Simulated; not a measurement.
InP under load (space group Imm2), the program with PBEsol with spin-orbit coupling, rigid bands. Condition of this run: uniaxial stress along [110] of -2 GPa (compression positive) (the target of the relaxation). Band gap 0.42 eV, N_c = 2.49e17 cm⁻³ and N_v = 8.48e18 cm⁻³ at 300 K, conductivity masses along y (a = (0.04, 2.97, 2.90) Å; b = (2.97, 0.04, 2.90) Å; c = (3.01, 3.01, 0.00) Å) of 0.0545 mₑ (electrons) and 0.512 mₑ (holes). Take k_BT = 0.02585 eV.

**Question.** Find the intrinsic carrier density and the intrinsic Fermi level.

**Answer.** n_i = √(N_c N_v) exp(−E_g/2k_BT) = 1.45e18 × exp(−8.12) = 4.3e14 cm⁻³. The level lies (k_BT/2) ln(N_v/N_c) = 46 meV from mid-gap (positive towards the conduction band). Each 0.1 eV added to the gap lowers n_i by a factor of 6.9.

**Question.** What thermal injection velocity √(2k_BT/πm) limits a ballistic channel along the direction named?

**Answer.** 2.30e7 cm/s for electrons and 7.52e6 cm/s for holes, a ratio of √(m_h/m_e) = 3.07, for dilute carriers.

Rigid bands with the computed gap; masses take one relaxation time for all states.
